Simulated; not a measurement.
Consider a (110) superlattice of 12 layers of CdSe and 6 of HgTe (both in the zinc blende type), in-plane lattice that of HgTe; the cell holds Cd12Se12Hg6Te6 (CdSe held in this type, which need not be the stable form).

Methods: PBE (plane waves to 420 eV, PAW); HSE06 (plane waves to 420 eV, PAW). Geometries and values that name no level are of the first. Scalar-relativistic, without spin–orbit coupling; with elements this heavy it can move edges by tenths of an eV. Its k-point mesh 7×5×1, Fermi–Dirac width 0.01 eV. HSE06 ran on meshes of its own (4×3×1); its edges and gaps are taken over the mesh and over extra points off it, mostly where PBE has its edges.

Task: Predict its period and gap.

Result: 
```
Quantity                                                                      Value
--------------------------------------------------------------------  -------------
period                                                                      38.98 Å
in-plane lattice vector                                                     4.705 Å
PBE gap of the superlattice over the mesh and listed points off it    under 0.05 eV
HSE06 gap of the superlattice over the mesh and listed points off it        0.06 eV
```
